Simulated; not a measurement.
For GeS2 (I-42d, No. 122; start mp-7582), PBE (plane waves, PAW) gives:

| Quantity | Result |
|---|---|
| equilibrium lattice constant a | 5.802 Å |
| lattice parameter c | 9.098 Å |

**Question.** What does PBE-D4 (plane waves, PAW) give for the same quantities?

**Answer.** 
- lattice constant a: 5.430 Å (drops by 6.4 %)
- lattice parameter c: 9.317 Å (grows by 2.4 %)

Changes are worked out from the printed values.

Unless a cell is named, each level is at its own relaxed cell (PBE 25.52, PBE-D4 22.89 Å³/atom).

Caveats: the relaxation could not lower the start's symmetry, so the cell can be a saddle point above a distorted one (PBE, PBE-D4). The program's density-functional and Hartree–Fock values are scalar-relativistic unless marked +SOC, with PAW data made under PBE.

A start named mp-… is a Materials Project structure, which can be a computed phase never made.
